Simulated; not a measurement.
Adsorption energy and surface dipole of H on the 1x1 (101) surface of tetragonal ZrO2 (a metastable polymorph) (cut with top plane O), one in a 2x1 cell, started at the site 'over Zr at depth 1.0 Å', worked from the runs' numbers; total energies count from the potentials' own zero.

Host crystal: tetragonal ZrO2, with a band gap (PBE, scalar-relativistic without spin-orbit coupling).

Calculation: HSE06, at the PBE geometry (plane waves to 420 eV, PAW).

Model: 37-atom slab, 7.6 Å thick at the start under the adsorbate (thin: gaps and levels are the slab's own), 2x3x1 mesh, Fermi-Dirac 0.01 eV, dipole correction, single point; on the structure that PBE left under its start's symmetry; spin-polarised, ending with about 1.0 μB a cell; orders that need a larger cell were not tried, no spin-orbit, no U, no dispersion correction. The program's check for a lower electronic state was not made. It is one chosen start, not shown to be the lowest state of the adsorbate.

```csv
quantity,value
slab with the adsorbate,-63919.466 eV
"clean slab, same cell and mesh",-63905.798 eV
"reference, ½ H2(g)",-15.897 eV
area of the cell,46.38 Å²
change of the step from the bottom to the top vacuum level,-0.113 eV
```

**Question.** What is the adsorption energy against this reference?

**Answer.** E(slab + adsorbate) − E(slab) − E(reference) = 2.23 eV, so in this state the adsorbate is less stable than in the reference, at a coverage of 2.16 a nm².

**Question.** What dipole does adsorption add to the slab along the outward normal (Helmholtz relation, ε₀ = 0.005526 e/(V·Å))?

**Answer.** p = −ε₀·A·ΔV = 0.029 e·Å = 0.14 D; its positive end points to the vacuum, which lowers the vacuum level.
